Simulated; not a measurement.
## SiGe (model structure, started from the cinnabar type, P6₂22, No. 180, 6 atoms in the cell): properties by level of theory

```tsv
level (code)	equilibrium volume per atom (Å³/atom)	enthalpy of formation (eV/atom)
PBE	?	0.226
PBEsol	19.05	0.179
PBE-D3(BJ)	19.08	0.190
```

Question: Complete the blanks.

Answer: 
- PBE, equilibrium volume per atom (Å³/atom): 19.72

The program's density-functional and Hartree–Fock values are scalar-relativistic unless marked +SOC, with PAW data made under PBE.

Computed values are for the static lattice.

A model structure was made by putting elements into a prototype or built by hand; it is no filed structure, need not be a known phase, and can be a saddle point held by its symmetry.
